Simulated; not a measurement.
**KCl: response to strain**

Consider KCl in the rock salt structure (space group Fm-3m, No. 225; a = 6.381 Å). Axes: x, y, z lie along the cube axes.

Strains are applied to the cell and any free atomic positions relax; under biaxial strain the out-of-plane vector relaxes too.

Computed with DFT with PBE, PAW potentials and a 420 eV plane-wave cutoff, spin-orbit coupling left out.

```json
[
 {"biaxial strain, plane normal [111], relaxed out of plane (%)": "-2.5", "out-of-plane strain (%)": "2.33"},
 {"biaxial strain, plane normal [111], relaxed out of plane (%)": "-2.08", "out-of-plane strain (%)": "1.94"},
 {"biaxial strain, plane normal [111], relaxed out of plane (%)": "-1.67", "out-of-plane strain (%)": "1.56"},
 {"biaxial strain, plane normal [111], relaxed out of plane (%)": "-1.25", "out-of-plane strain (%)": "?"},
 {"biaxial strain, plane normal [111], relaxed out of plane (%)": "-0.83", "out-of-plane strain (%)": "0.78"},
 {"biaxial strain, plane normal [111], relaxed out of plane (%)": "-0.42", "out-of-plane strain (%)": "0.40"},
 {"biaxial strain, plane normal [111], relaxed out of plane (%)": "0", "out-of-plane strain (%)": "0.00"}
]
```

Q: Fit ε⊥ = −νε + γε² (strains in %) to the rows shown and predict the withheld row.

A: Least squares on the printed values gives ν = 0.94 (the biaxial Poisson response) and γ = -0.005 (largest residual 0.00 %); this predicts 1.17 %, and the run gives 1.17 %, in agreement.

No phonon test of stability was made.
